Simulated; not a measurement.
**YN: response to strain**

The parent structure is YN in the rock salt structure (space group Fm-3m, No. 225).

```
CELL_PARAMETERS angstrom
      0.00000     2.44784     2.44784
      2.44784     0.00000     2.44784
      2.44784     2.44784     0.00000
ATOMIC_POSITIONS crystal
  Y  0.00000 0.00000 0.00000
  N  0.50000 0.50000 0.50000
```

Cartesian axes are those of the cell as printed.

Strains are applied to the cell and any free atomic positions relax.

Computed with r2SCAN, no spin-orbit coupling.

Candidates:
(a) uniaxial strain ε_zz = +2.50 %
(b) uniaxial strain ε_zz = +3.00 %
(c) uniaxial strain ε_zz = +2.00 %
(d) uniaxial strain ε_zz = +1.50 %
(e) uniaxial strain ε_zz = +1.00 %

Notes on the quantities. energy relative to the base: free energy F.

### Question
Order them by energy relative to the base, lowest first.

### Answer
(e) uniaxial strain ε_zz = +1.00 % (+1.5 meV/atom), (d) uniaxial strain ε_zz = +1.50 % (+3.2 meV/atom), (c) uniaxial strain ε_zz = +2.00 % (+5.7 meV/atom), (a) uniaxial strain ε_zz = +2.50 % (+8.7 meV/atom), (b) uniaxial strain ε_zz = +3.00 % (+12 meV/atom)

Stability against distortions was not tested.
